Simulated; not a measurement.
AlB2-type TmSi2 (structure not from a measured cell), treated with PBEsol (plane waves, PAW).

Settings: plane-wave cutoff 500 eV, 12×12×10 k mesh (along the axes of the cell as run), Fermi–Dirac smearing 0.05 eV, spin-polarised start, scalar-relativistic PAW data made under PBE.

Computed at the level's own relaxed cell.

Q: What does this level give for the volume per atom, magnetic moment (largest site, within a sphere), lattice constant a and c axis length?

A: 
- volume per atom: 17.68 Å³/atom
- magnetic moment (largest site, within a sphere): 1.19 μB
- lattice constant a: 4.000 Å
- c axis length: 3.826 Å

The run finds no gap.

Note: the magnetic order was assumed, not searched for or taken from measurement; the relaxation could not lower the start's symmetry, so the cell can be a saddle point above a distorted one; the 4f shell is treated without U or exact exchange, so its levels and filling can be wrong.

Moments are spin moments.

Spin–orbit coupling is not included.

Computed values are for the static lattice.

The result took about 2.7 core-minutes (a rough figure).
